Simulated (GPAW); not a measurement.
# σyy against uniaxial strain in bcc Mo (space group 229): C12 (GPAW, PBE)

```
Mo
1.0
   -1.55608     1.57977     1.57977
    1.55608    -1.57977     1.57977
    1.55608     1.57977    -1.57977
Mo
1
Direct
  0.00000   0.00000   0.00000
```

Level of theory: PBE, GPAW PAW datasets PBE (gpaw-data 1.0.1) (plane waves; GPAW 25.7.0). Settings: mode = pw; ecut = 585 eV; xc = PBE; kpts = 38 38 38; mesh shift (steps) = 0 0 0; occupations.name = fermi-dirac; occupations.width = 0.05 eV; nbands = -9; convergence.density = 1e-06 e/electron; convergence.energy = 1e-06 eV/electron; symmetry.symmorphic = false; symmetry.tolerance = 0.0005; maxiter = 100. The cell above is the first row's. The rows stretch one cube axis (x) by the strain ε and hold the other two. Stress is positive in tension. In all rows the k mesh is held.

| ε (%) | σyy (GPa) |
|---|---|
| -1.5 | -2.36 |
| -1.0 | -1.52 |
| -0.5 | -0.70 |
| 0.0 | 0.09 |
| 0.5 | 0.86 |
| 1.0 | 1.60 |
| 1.5 | 2.33 |
| 2.0 | ? |

Problem. Fit σyy against ε with a parabola, and predict the withheld value at ε = 2.0.

Solution. Least squares gives σyy = 0.090 + 1.5621·ε - 0.0471·ε². Residuals (row less fit): -0.001, -0.001, 0.003, 0.000, 0.001, -0.005, 0.003; standard error 0.003 (degrees of freedom: 4). The slope at ε = 0, 1.5621 GPa per cent, gives C12 ≈ 100 × 1.5621 = 156 GPa, for the static lattice. At the withheld row, σyy = 0.090 + 1.5621 × 2.0 - 0.0471 × 2.0² = 3.026 GPa. The calculation gives 3.04 GPa, 0.014 GPa above the prediction (0.3 % of the range of σyy in the table). The row lies outside the fitted rows, so this is an extrapolation. From the scatter of the fitted rows alone, a prediction at this place has a standard error of 0.006 GPa, so the miss is 2.3 times that.

Carrying the step between the two nearest rows on in a straight line would have given 3.06, off by 0.02; series whose last step already gives the withheld value aren't shown. The reference cell has the volume at which an earlier scan in this program and functional put its minimum by a fit. The unstrained cell stands at a pressure of -0.09 GPa, and the constants belong to that pressure. Spin polarisation is off. Without a gap such slopes are sensitive to mesh and smearing. Cutoffs and mesh are single choices, not tested for convergence of this quantity. Series with a scatter that would blur these digits, or in which a gap closes, are not shown. Strain series were run only where this level's volume lies within 10 % of a first guess from the measured size.
